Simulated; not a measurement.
A calculation on TaS2 (P6₃/mmc, No. 194; undistorted form, which takes a superstructure on cooling) returned lattice constant a 3.341 Å, lattice parameter c 13.907 Å, cohesive energy 5.81 eV/atom.

### Question
Which level of theory produced these numbers?
A) PBE
B) PBE-D3(BJ)
C) PBEsol
D) LDA

### Answer
A, PBE

The others give: PBE-D3(BJ) 3.300 Å, 11.744 Å, 6.21 eV/atom; PBEsol 3.294 Å, 12.090 Å, 6.36 eV/atom; LDA 3.270 Å, 11.569 Å, 6.93 eV/atom.

Unless a cell is named, each level is at its own relaxed cell (LDA 17.85, PBE 22.41, PBE-D3(BJ) 18.46, PBEsol 18.93 Å³/atom).

Caveats: PBE's cell is over a tenth larger than the published one, almost all of it along c, since PBE lacks the dispersion that holds the layers together. The program's density-functional and Hartree–Fock values are scalar-relativistic unless marked +SOC, with PAW data made under PBE.
